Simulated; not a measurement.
# Al2O3: response to strain

The reference is Al2O3 in the corundum structure (space group R-3c, No. 167; a = 4.774 Å, c = 13.015 Å (hexagonal axes)). Axes: x lies along a and z along c of the hexagonal cell.

Strains are applied to the cell and any free atomic positions relax.

Level of theory: PBEsol (plane waves to 420 eV, PAW, spin-orbit coupling left out).

Candidates:
(a) uniaxial strain ε_zz = +3.00 %
(b) uniaxial strain ε_zz = +2.25 %
(c) uniaxial strain ε_zz = +1.50 %
(d) uniaxial strain ε_zz = +0.75 %

Notes on the quantities. energy relative to the base: free energy F.

### Question
Order them by energy relative to the base, highest first.

### Answer
(a) uniaxial strain ε_zz = +3.00 % (+11 meV/atom), (b) uniaxial strain ε_zz = +2.25 % (+6.2 meV/atom), (c) uniaxial strain ε_zz = +1.50 % (+2.8 meV/atom), (d) uniaxial strain ε_zz = +0.75 % (+0.7 meV/atom)

Stability against distortions was not tested.

The program is a code for electronic structure.
